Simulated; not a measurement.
## Effect of pressure 0.3 GPa on V2O3

The reference is V₂O₃ in the corundum structure (space group R-3c, No. 167; a = 4.775 Å, c = 14.229 Å (hexagonal axes); ferromagnetic).

Now apply this change: cell and atoms relaxed at a pressure of 0.3 GPa.

Level of theory: PBEsol (PAW, without spin-orbit coupling). Γ-centred 12×12×12 mesh, Fermi–Dirac width 0.05 eV.

The volume per atom hardly moves (9.36 Å³ against 9.35 Å³) and the density is still 5.32 g/cm³. The lattice parameter a shrinks by 0.0022 Å to 4.772 Å and the c/a ratio is nearly the same (2.980 against 2.981). The shortest interatomic distance is nearly the same (1.947 Å against 1.946 Å) and the enthalpy H = E + PV relative to the base's energy is +0.02 eV/atom. The band gap stays zero and the magnetic state is still ferromagnetic. The largest site moment stays 0.80 μB.

Final structure:

```
V2O3
1.0
    2.38615     1.37765     4.74181
   -2.38615     1.37765     4.74181
    0.00000    -2.75529     4.74181
V O
4 6
Cartesian
  0.00000   0.00000   9.39278
  0.00000   0.00000  11.94536
  0.00000   0.00000   4.83265
  0.00000   0.00000   2.28007
  0.83148  -1.37765   5.92726
 -0.83148   1.37765   8.29817
  1.60882   0.03126   8.29817
 -1.60882  -0.03126   5.92726
  0.77734   1.40890   5.92726
 -0.77734  -1.40890   8.29817
```

Cost of the whole job for the changed cell (relaxation, final SCF and bands): very roughly 13 core-minutes.

The vanadium moments are well below those of high-spin V³⁺ (d²), so both cells are in a low-moment ferromagnetic state, and the lattice parameters belong to that state. States with larger moments and other magnetic orders, which the real material may have, were not ruled out. Load acts through the strain it causes; cell and atoms are relaxed under it. Whether these cells are dynamically stable was not tested. No Hubbard U is applied, and correlation can decide whether such a compound is a metal. The base started in P-1 and relaxed to R-3c at this level.
